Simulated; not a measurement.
```yaml
crystal:
  lattice:
    - [4.02908, 0.00000, 0.00000]
    - [-2.01454, 3.48929, 0.00000]
    - [0.00000, 0.00000, 40.34000]
  atoms:
    - { symbol: Se, position: [0.66667, 0.33333, 0.22861] }
    - { symbol: In, position: [0.33333, 0.66667, 0.26067] }
    - { symbol: In, position: [0.33333, 0.66667, 0.32994] }
    - { symbol: Se, position: [0.66667, 0.33333, 0.36189] }
    - { symbol: Se, position: [0.00000, 0.00000, 0.43346] }
    - { symbol: In, position: [0.33333, 0.66667, 0.46537] }
    - { symbol: In, position: [0.33333, 0.66667, 0.53462] }
    - { symbol: Se, position: [0.00000, 0.00000, 0.56654] }
    - { symbol: Se, position: [0.66667, 0.33333, 0.63812] }
    - { symbol: In, position: [0.33333, 0.66667, 0.67006] }
    - { symbol: In, position: [0.33333, 0.66667, 0.73933] }
    - { symbol: Se, position: [0.66667, 0.33333, 0.77139] }
```

Values marked by level come from PBE+D3(BJ) (plane waves to 420 eV, PAW); PBE+D3(BJ) with spin-orbit coupling (plane waves to 420 eV, PAW). Geometries and values that name no level are of the first. Values not marked SOC have no spin–orbit coupling; PBE gaps are too small against experiment. Its k-point mesh 9×9×1, Fermi–Dirac width 0.01 eV. A dipole correction is on.

Name the layers and their stacking, and give its gap.

3 layers of InSe, started at antiparallel, shifted by (2/3,1/3) (facing atoms over hollows or bridges).
- step of the vacuum level across the stack (top less bottom): zero by symmetry, as the middle layer is a mirror plane (the run leaves 0.01 eV of numerical noise)
- PBE gap over the mesh and listed points off it: 0.77 eV, indirect (lowest direct gap 0.82 eV)
- valence and conduction edges under the vacuum level of the lower face: 5.45 and 4.69 eV
- PBE+SOC gap at the same geometry: 0.76 eV
